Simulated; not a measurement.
Consider ZnS in the wurtzite structure (space group P6_3mc, No. 186).

```
ZnS
1.0
    3.84511     0.00000     0.00000
   -1.92255     3.32996     0.00000
    0.00000     0.00000     6.30566
Zn S
2 2
Direct
  0.66667   0.33333   0.99985
  0.33333   0.66667   0.49985
  0.66667   0.33333   0.62535
  0.33333   0.66667   0.12535
```

Cartesian axes are those of the cell as printed.

Calculations: Kohn–Sham DFT with the PBE functional, run with PAW and 420 eV plane waves, no spin-orbit coupling.

For the base:

The valence-band top at Γ is 0.00, 0.00, -0.07 eV and the electron mass is 0.16 mₑ along c, 0.18 mₑ across (at Γ).

Perturbation: uniaxial strain ε_xx = +1.40 %, all other strain components held at zero; the atoms relax in the strained cell.

Task: How does this affect the valence-band top at Γ?

Result: The valence-band top at Γ (three highest levels, from the VBM) becomes 0.00, -0.05, -0.07 eV (base: 0.00, 0.00, -0.07 eV).

Task: Predict the new electron mass.

Result: The electron mass becomes 0.16 mₑ along z, 0.17 mₑ across (at Γ) (base: 0.16 mₑ along c, 0.18 mₑ across (at Γ)).

The levels and masses belong to the bands next to the band gap. Effective masses come from finite differences of ±0.01 Å⁻¹. No phonon test of stability was made.
